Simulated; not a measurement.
# CaTiO3: pressure series

Take CaTiO$_{3}$ in the cubic perovskite structure (space group Pm-3m, No. 221; a = 3.852 Å; a model cell) as the base.

Cell and atoms are relaxed at each pressure.

Calculations: plane-wave PAW DFT at the r2SCAN level (unnamed code 500 eV), no spin-orbit coupling.

Candidates:
(a) pressure 75 GPa
(b) pressure 30 GPa
(c) pressure 100 GPa
(d) pressure −1 GPa

Before the change:

The band gap comes out as 2.33 eV.

Q: Order them by band gap, highest first.

A: (c) pressure 100 GPa (2.78 eV), (a) pressure 75 GPa (2.73 eV), (b) pressure 30 GPa (2.56 eV), (d) pressure −1 GPa (2.31 eV)

Load acts through the strain it causes; cell and atoms are relaxed under it. Whether these cells are dynamically stable was not tested. Competing high-pressure phases were not computed. The final runs are not spin-polarised. Many cubic perovskites are stable only at high temperature; tilts and polar distortions were not tested.
